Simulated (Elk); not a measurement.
## Several settings converged on Sn (Im-3m, 1 atom in the cell)

```xyz
1
Lattice="-1.8890 1.8890 1.8890 1.8890 -1.8890 1.8890 1.8890 1.8890 -1.8890" Properties=species:S:1:pos:R:3 pbc="T T T"
Sn     0.0000     0.0000     0.0000
```

Base method: LDA (PW92), all-electron FP-LAPW, Elk's shipped species files, default APW+lo basis in Elk.

Base settings: swidth = 0.00367493 Ha; ngridk = 10 10 10; maxscl = 100.

**The density cutoff**

The second cell is the first with its lattice scaled by 0.98.

The mesh stays at the base's, so the ladder's end is converged at best in this setting alone.

Only quantities that move along the ladder and can be compared are tabulated.

```tsv
gmaxvr	free energy less the last step's (meV/atom)	energy of the compressed cell less the first (meV/atom)
4.7 1/bohr	-18.28	-13.59
5.4 1/bohr	-18.28	-8.79
6 1/bohr	-2.55	-14.22
6.6 1/bohr	-1.09	-14.87
7.6 1/bohr	-0.55	-14.53
8.5 1/bohr	-0.21	-14.61
9.3 1/bohr	-0.24	-14.59
10.8 1/bohr	0.00	-14.53
```

Coarsest gmaxvr that holds the energy of the compressed cell less the first within 0.5 meV/atom of the last step, with all finer ones: 6 1/bohr; the step before is off by 5.7 meV/atom.

Coarsest gmaxvr that holds the free energy within 0.5 meV/atom of the last step, with all finer ones: 8.5 1/bohr; the step before is off by 0.55 meV/atom.

The energy difference between the two cells stays within 1 meV/atom of the last step's from 6 1/bohr on, the total only from 7.6 1/bohr on: much of the error is common to both cells and cancels.

The rows at 4.7 1/bohr and 5.4 1/bohr agree in the free energy because Elk raises gmaxvr to at least twice the largest |G+k| of the APW functions (here 2.69 1/bohr). The run set to 4.7 1/bohr thus used almost the same cutoff as the one at 5.4 1/bohr, and their agreement is no sign of convergence: both lie about 18 meV/atom from the last step.

**The setting lmaxapw**

The mesh stays at the base's, so the ladder's end is converged at best in this setting alone.

Only quantities that move along the ladder and can be compared are tabulated.

| lmaxapw | free energy less the last step's (meV/atom) |
|---|---|
| 6 | -6.12 |
| 7 | -2.77 |
| 9 | -0.22 |
| 10 | -0.03 |
| 12 | 0.00 |
| 14 | 0.00 |

Coarsest lmaxapw that holds the free energy within 1 meV/atom of the last step, with all finer ones: 9; the step before is off by 2.8 meV/atom.

On the base run: the starting cell comes from a database of computed structures (which also holds hypothetical and non-ambient phases and stackings), without a prior relaxation at this level. Its lattice was rescaled by up to half a per cent. Values depend on the basis (sphere radii, cutoffs, local orbitals), which need not be converged.

Left out of this page: 1 run of the series outside the window shown, repeating another row's setting, or not comparable.
